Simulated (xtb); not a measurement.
xtb 6.7.1, GFN2-xTB: Fe(OH)(amdMe) (CC1[N](C)[Fe]([OH])<-[N]=1C), charge 0, multiplicity 5, 18 atoms. The geometry is a generated start, not checked to be a minimum at this level.

```json
{
 "run_flags": "--grad",
 "method": "GFN2-xTB",
 "--acc": "1 (default)",
 "--etemp (K)": "300 (default)",
 "basis_functions": "48",
 "valence_electrons": "50"
}
```

```xyz
18

Fe     0.5197    -1.4383     1.8766
O      2.3611    -1.6437     1.8963
H      3.3067    -1.6678     1.7856
C     -0.6791     0.9790    -1.2212
C     -0.3660     0.0749    -0.0519
N     -0.1196     0.5366     1.1660
C     -0.0697     1.9535     1.4139
N     -0.3239    -1.2451    -0.1476
C     -0.5125    -1.8980    -1.4170
H     -1.2981     0.4642    -1.9504
H      0.2474     1.2839    -1.7073
H     -1.2013     1.8703    -0.8836
H      0.2960     2.1081     2.4282
H      0.5961     2.4763     0.7173
H     -1.0674     2.4086     1.3438
H     -0.3135    -2.9601    -1.2833
H     -1.5423    -1.7888    -1.7793
H      0.1665    -1.5138    -2.1859
```

Charge 0 and multiplicity 5 are set for this test and not shown to be the ground state. GFN-xTB has no spin term: --uhf 4 sets the occupations alone.

One run each on 1 thread. Values of broydamp tried: 0.02, 0.05, 0.1, 0.2, 0.4 (default), 0.6, 0.8, 1.

Question: How does the count of SCC iterations change with broydamp, and where is it least?

Answer: Fewest SCC iterations, within one of each other: 0.4 (default) with 16, 0.6 with 16, 0.8 with 16, 1 with 17. The count rises to 27 at 0.02. All converge to one solution.

```tsv
broydamp	SCC iterations	end
0.02	27	same solution
0.05	22	same solution
0.1	22	same solution
0.2	19	same solution
0.4 (default)	16	same solution
0.6	16	same solution
0.8	16	same solution
1	17	same solution
```
